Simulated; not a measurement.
# A computed series for InSb: response to strain and stress

Start from InSb in the rock salt structure (space group Fm-3m, No. 225; a = 6.088 Å). Axes: x, y, z lie along the cube axes.

Atoms relax in every strained cell; under biaxial strain the out-of-plane vector relaxes, under stress the whole cell.

All numbers come from plane-wave PAW DFT at the r2SCAN level (unnamed code 500 eV), spin-orbit coupling left out.

Candidates:
(a) strain tensor (xx, yy, zz, yz, xz, xy) = (−0.71, +0.36, −0.35, −0.08, +0.99, −0.87) %
(b) biaxial strain −2.26 %, plane normal [110]
(c) biaxial strain −0.27 %, plane normal [001]
(d) strain tensor (xx, yy, zz, yz, xz, xy) = (+1.78, +1.29, +0.81, −1.61, +0.84, +0.51) %
(e) tensor shear ε_xy = −0.80 %

For the base:

The shortest interatomic distance is 3.044 Å.

**Question.** Order them by shortest interatomic distance, highest first.

**Answer.** (d) strain tensor (xx, yy, zz, yz, xz, xy) = (+1.78, +1.29, +0.81, −1.61, +0.84, +0.51) % (3.069 Å), (e) tensor shear ε_xy = −0.80 % (3.044 Å), (c) biaxial strain −0.27 %, plane normal [001] (3.036 Å), (a) strain tensor (xx, yy, zz, yz, xz, xy) = (−0.71, +0.36, −0.35, −0.08, +0.99, −0.87) % (3.023 Å), (b) biaxial strain −2.26 %, plane normal [110] (2.975 Å)

No symmetry-breaking start was tried, so stability is untested. This is not the ambient-pressure structure of InSb.
